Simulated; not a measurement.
**Cr interstitial (silicon host)**

Computed with PBE, PAW (plane waves to 420 eV). The supercell holds 64 host sites (2×2×2 repeats of the unit cell), with a 2×2×2 shifted k-point sampling for the final energies. Site at the start: void with 4Si nearest. Charged cells carry a point-charge image correction with potential alignment at far atoms. Dielectric constants: PBE linear response of the host. Host gap at this level: 0.61 eV. Finite-size and sampling errors can reach tenths of an eV here. Levels are measured in PBE's own, too narrow, gap. Spin–orbit coupling is left out, and no Hubbard U is applied to the open shells. Each state is the lowest found from its start.

Formation energies E_f are given with the Fermi level at the valence-band maximum. Chemical conditions: host crystal and elements as references (Δμ(Cr) = 0.00 eV; Cr taken from its element, since no compound that bounds it was computed at this level; only phases computed here count, gases as isolated molecules at 0 K). Reference phases: Cr: bcc Cr, antiferromagnetic.

The name describes the start; the neighbours show where the added atom ended.

```
charge         moment (μB)  point group  largest move off a lattice site (Å)  neighbours of the added atom at the end (Å)  image correction with alignment (eV)  E_f, host crystal and elements as references (eV)  above the lowest spin state (eV)
------  ------------------  -----------  -----------------------------------  -------------------------------------------  ------------------------------------  -------------------------------------------------  --------------------------------
+2†                    4.0            –                                 0.11           Si 2.47, Si 2.48, Si 2.48, Si 2.48                                  0.88                                                  –                              0.00
+2†     not spin-polarised            –                                 0.10           Si 2.41, Si 2.41, Si 2.41, Si 2.43                                  0.82                                                  –                              0.40
+1                     5.0           Td                                 0.11           Si 2.48, Si 2.48, Si 2.48, Si 2.48                                  0.33                                               1.64                              0.00
+1                     5.0           Td                                 0.11           Si 2.48, Si 2.48, Si 2.48, Si 2.48                                  0.33                                               1.64                              0.00
0†                     4.0            –                                 0.09           Si 2.46, Si 2.46, Si 2.46, Si 2.46                                  0.00                                               2.12                              0.00
0†      not spin-polarised            –                                 0.04           Si 2.41, Si 2.41, Si 2.41, Si 2.41                                  0.00                                               2.18                              0.06
−1†                    3.0            –                                 0.11           Si 2.44, Si 2.44, Si 2.46, Si 2.46                                 -0.09                                                  –                              0.00
−1†                    3.0            –                                 0.11           Si 2.44, Si 2.44, Si 2.46, Si 2.46                                 -0.09                                                  –                              0.00
```

† Not settled in this cell, so no level is given: charge +2: a level filled in part, carriers not clearly localised, level within 0.1 eV of a band edge or past it; charge 0: a level filled in part, carriers not clearly localised; charge −1: carriers not clearly localised, level within 0.1 eV of a band edge or past it.

Point groups are those of the whole cell at tolerances of 0.03 and 0.1 Å ("near" where only the looser one holds); none is given for unsettled states.

Starting moments that weren't kept: charge +1 began with 1 μB and ended with 5.0; charge −1 began with 1 μB and ended with 3.0.

No other site or start that was run ended lower by more than 0.1 eV.
